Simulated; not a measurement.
Cost and result by functional for the adsorption energy of H2O on the (000-1) surface of 4H silicon carbide (H on every top atom; a constructed slab, bottom: 1 H on 1 bottom sites), one in a cell of 33 Å², started at the site 'hollow H-H-H over Si at depth 4.2 Å', in the program (plane waves, PAW). Single points on the PBE structure, on one kind of machine; costs are rough ratios of the slab run's core time (references not counted) to the cheapest single point. r2SCAN's cost holds its higher cutoff (500 against 420 eV). Differences are taken against HSE06 for comparison alone: no measured value is at hand, so the table doesn't rank accuracy. HSE06 ran on a coarser k-mesh, which lowers its cost and carries part of its shift.

Slab: 43 atoms, 10.8 Å thick at the start with caps and adatoms under the adsorbate (thin: gaps and levels are the slab's own); k 4x4x1, smearing 0.01 eV, dipole-corrected; 20 atoms held, the rest relaxed; no symmetry held; no spin, no spin-orbit, no U, no dispersion correction. At the end no host atom lies within bonding distance. In PBE it is, or lies within 0.03 eV of, the lowest of the starts that converged. These notes are the PBE run's. Adsorption energies are against H2O(g). A negative adsorption energy means that the adsorbate is more stable on the surface than in its reference.

```
functional                     relative cost  adsorption energy (eV)  less HSE06 (eV)
-----------------------------  -------------  ----------------------  ---------------
RPBE                                       1                   -0.01             0.04
r2SCAN                                     2                   -0.09            -0.03
HSE06                                     20                   -0.05             0.00
PBE (the relaxed run's value)              –                   -0.06            -0.01
```

The values span 0.07 eV, while the single points' costs differ by a factor of roughly 20. Differences are of unrounded values.

The program is an electronic-structure code.
